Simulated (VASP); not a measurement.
## Ge: stress against strain

Ge (diamond, Fd-3m, 23.747 Å³/atom at rest, cube axes along x, y and z) under a strain ε along a cube axis (axis z), the other axes held. PBE in VASP (plane waves, PAW), 480 eV, 10×10×10 Γ-centred mesh, Methfessel-Paxton smearing 0.10 eV; ions are relaxed within the symmetry of each cell. Stress is positive for a compressed cell.

Here s stands for strain and y for stress zz.

| strain (%) | stress zz (GPa) |
|---|---|
| -3.00 | ? |
| -1.50 | 1.83 |
| -1.00 | 1.28 |
| -0.50 | 0.75 |
| 0.00 | 0.22 |
| 0.50 | -0.30 |
| 1.00 | -0.82 |
| 1.50 | -1.33 |

Problem. Using a straight line, estimate the missing y at s = -3.00 from the other rows, showing the fit.

Solution. Means: s 0, y 0.233. About the means, the sum of products is -7.3650 and the sum of squares of s is 7.0000; the slope is their ratio. Least squares gives y = 0.233 - 1.0521·s. Residuals (row less fit): 0.019, -0.005, -0.009, -0.013, -0.007, -0.001, 0.015; standard error 0.013 (degrees of freedom: 5). The slope gives the elastic constant C11 = 105 ± 0.5 GPa. At the withheld row, y = 0.233 - 1.0521 × (-3.0) = 3.389 GPa. The calculation gives 3.55 GPa, 0.161 GPa above the prediction (3.3 % of the range of y in the table). The row lies outside the fitted rows, so this is an extrapolation. From the scatter of the fitted rows alone, a prediction at this place has a standard error of 0.021 GPa, so the miss is 7.7 times that.

One order more, fitted to all 13 runs of the series, follows each within 0.01, so the miss is the next term of a smooth law. This level leaves no gap over 0.05 eV at strain -0.50, 0.00, 0.50, 1.00, 1.50, where the mesh may be coarse. Rows are the converged runs of the series near zero and its far end; series whose fitted rows scatter by over a few per cent of the range, as at a crossing or softening among them, aren't shown in this form. Most that stay on the fit to the last digits aren't either.
